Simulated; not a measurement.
Base system: TiB2 (space group P6/mmm, No. 191; a = 3.017 Å, c = 3.185 Å). Axes: x lies along a and z along c of the hexagonal cell.

Now apply this change: uniaxial strain ε_zz = +1.37 %, all other strain components held at zero, atoms relaxed at fixed cell.

Levels (PAW): PBEsol (420 eV, scalar-relativistic without spin-orbit coupling); r2SCAN (500 eV, without spin-orbit coupling).

The geometry is relaxed with PBEsol.

PBEsol pressure: -3.0 GPa

Question: Predict the pressure from r2SCAN.

Answer: The pressure grows by 4.0 GPa to 1.0 GPa.

Single points use the geometry relaxed with PBEsol. Their cutoffs differ, which shifts pressures a little. A case with no gap was solved on a k-mesh chosen for an insulator, which is coarse for it. Whether these cells are dynamically stable was not tested. All final runs are without spin polarisation.
